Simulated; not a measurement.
Here is the system:

```yaml
crystal:
  lattice:
    - [2.81729, 1.62656, 2.30830]
    - [-2.81729, 1.62656, 2.30830]
    - [0.00000, -3.25312, 2.30830]
  atoms:
    - { symbol: Ba, position: [0.00038, 0.00038, 0.00038] }
    - { symbol: Ti, position: [0.51143, 0.51143, 0.51143] }
    - { symbol: O, position: [0.48852, 0.98222, 0.48852] }
    - { symbol: O, position: [0.48852, 0.48852, 0.98222] }
    - { symbol: O, position: [0.98222, 0.48852, 0.48852] }
```

All values below come from r2SCAN, rigid bands (plane waves, PAW, scalar-relativistic). Condition of this run: functional r2SCAN on the same cell. Cell: cell and atoms relaxed with PBEsol.

What conductivity effective mass do dilute electrons have at 300 K?

1.43 (x), 1.43 (y), 1.20 (z) mₑ.

What conductivity effective mass do dilute holes have at 300 K?

2.0 (x), 2.0 (y), 1.97 (z) mₑ.

And the band gap?

2.72 eV at this level; semilocal functionals usually fall short of the measured gap.

Rigid bands, one relaxation time for all states, no polarons. Spin-orbit coupling is left out; where it splits the top of the valence band it changes the hole mass and lowers the gap by about a third of the splitting. Geometry: cell and atoms relaxed with PBEsol.

BaTiO3 (R3m) is not the form stable at room temperature and pressure; it is a metastable, high-pressure, high- or low-temperature or hypothetical form.
